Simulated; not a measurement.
Base system: Li$_{2}$O$_{2}$ (space group P6_3/mmc, No. 194; a = 3.1231 Å, c = 7.5647 Å; with O–O pairs, as in a peroxide).

Now apply this change: a negative pressure, −2 GPa.

Levels (PAW): PBEsol (420 eV, scalar-relativistic without spin-orbit coupling); r2SCAN (500 eV, no SOC).

The geometry is relaxed with PBEsol.

- PBEsol smallest direct gap: 2.17 eV
- PBEsol gap character: indirect, Γ–M (20 % along) → Γ
- PBEsol lowest conduction level above the VBM at special points: Γ 2.16 eV; M 3.06 eV; A 3.33 eV; L 3.35 eV

Problem. What does r2SCAN give at this geometry for the smallest direct gap, gap character and lowest conduction level above the VBM at special points?

Solution. The smallest direct gap rises by 0.70 eV to 2.87 eV; the gap character stays indirect, Γ–M (20 % along) → Γ; the lowest conduction level above the VBM at special points becomes Γ 2.86 eV; M 3.78 eV; A 4.08 eV; L 4.12 eV (PBEsol: Γ 2.16 eV; M 3.06 eV; A 3.33 eV; L 3.35 eV).

Single points use the geometry relaxed with PBEsol. Their cutoffs differ, which shifts pressures a little. Load acts through the strain it causes; cell and atoms are relaxed under it. No phonon test of stability was made.
